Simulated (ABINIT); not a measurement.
Input and output of a self-consistent single point for LiBr (Fm-3m, 2 atoms in the cell) (ABINIT).

Computed with PBEsol, norm-conserving pseudopotentials (PseudoDojo nc-sr-04 PBEsol standard) (plane waves; ABINIT).

```yaml
crystal:
  lattice:
    - [0.00000, 2.75999, 2.75999]
    - [2.75999, 0.00000, 2.75999]
    - [2.75999, 2.75999, 0.00000]
  atoms:
    - { symbol: Li, position: [0.00000, 0.00000, 0.00000] }
    - { symbol: Br, position: [0.50000, 0.50000, 0.50000] }
```

Reference input (self-consistent single point, DFT, PBE, plane waves, norm-conserving pseudopotentials (PseudoDojo nc-sr-05 PBE standard)): pseudos = [Li.upf, Br.upf]; ecut = 74 Ry; occopt = 3; tsmear = 0.00073499 Ha; ngkpt = 10 10 10; nshiftk = 1; shiftk = 0 0 0; potentials = PseudoDojo nc-sr-05 PBE standard; nband = 10; kptopt = 1; nstep = 50; tolvrs = 1e-12. This run's input differs from it in these lines:

```diff
@@ -1,2 +1,2 @@
-# LiBr, PseudoDojo nc-sr-05 PBE standard
+# LiBr, PseudoDojo nc-sr-04 PBEsol standard
 pp_dirpath "./"
```

Its files differ too (potentials: PseudoDojo nc-sr-05 PBE standard → PseudoDojo nc-sr-04 PBEsol standard).

Output, abridged:

```
--- !BeginCycle
solver: {iscf: 7, nstep: 50, nline: 4, wfoptalg: 0, }
tolerances: {tolvrs: 1.00E-12, }
...

     iter   Etot(hartree)      deltaE(h)  residm     vres2
 ETOT  1  -22.971383294873    -2.297E+01 8.319E-02 1.718E+01
 ETOT  2  -22.984273630814    -1.289E-02 5.979E-04 7.161E-01
 ETOT  3  -22.984319827845    -4.620E-05 1.753E-04 3.643E-02
 ETOT  4  -22.984320573098    -7.453E-07 5.007E-05 2.183E-03
 ETOT  5  -22.984320625489    -5.239E-08 7.315E-05 2.845E-05
 ETOT  6  -22.984320626457    -9.676E-10 4.763E-05 1.116E-06
 ETOT  7  -22.984320626494    -3.782E-11 8.614E-05 3.388E-08
 ETOT  8  -22.984320626496    -1.730E-12 4.683E-05 1.466E-10
 ETOT  9  -22.984320626497    -7.780E-13 8.522E-05 4.105E-13
 At SCF step    9       vres2   =  4.10E-13 < tolvrs=  1.00E-12 =>converged.

 Cartesian components of stress tensor (hartree/bohr^3)
  sigma(1 1)=  5.22149182E-05  sigma(3 2)=  0.00000000E+00
  sigma(2 2)=  5.22149182E-05  sigma(3 1)=  0.00000000E+00
  sigma(3 3)=  5.22149182E-05  sigma(2 1)=  0.00000000E+00

 ----iterations are completed or convergence reached----

 reduced coordinates (array xred) for    2 atoms
       0.000000000000      0.000000000000      0.000000000000
       0.500000000000      0.500000000000      0.500000000000
 cartesian forces (eV/Angstrom) at end:
    1     -0.00000000000000    -0.00000000000000    -0.00000000000000
    2     -0.00000000000000    -0.00000000000000    -0.00000000000000
 frms,max,avg= 0.0000000E+00 0.0000000E+00   0.000E+00  0.000E+00  0.000E+00 e/A
   [... lines left out ...]
 Fermi (or HOMO) energy (eV) =   3.97644   Average Vxc (eV)=  -8.65094
   [... lines left out ...]
total_energy        : -2.29843206264969E+01
total_energy_eV     : -6.25435171328922E+02
band_energy         : -4.25401955543393E+00
...

-Cartesian components of stress tensor (GPa)         [Pressure= -1.5362E+00 GPa]
- sigma(1 1)=  1.53621567E+00  sigma(3 2)=  0.00000000E+00
- sigma(2 2)=  1.53621567E+00  sigma(3 1)=  0.00000000E+00
- sigma(3 3)=  1.53621567E+00  sigma(2 1)=  0.00000000E+00

 Calculation completed.
```

The run converged in 9 iterations. Against the reference run the pressure goes from -0.14 to -1.54 GPa and the gap on the mesh goes from 4.891 to 4.719 eV.

The starting cell comes from a database of computed structures (which also holds hypothetical and non-ambient phases and stackings), without a prior relaxation at this level. Its lattice was rescaled by a random factor within 2.5 % of one.

Cost on one core of a shared machine: roughly 60 s.
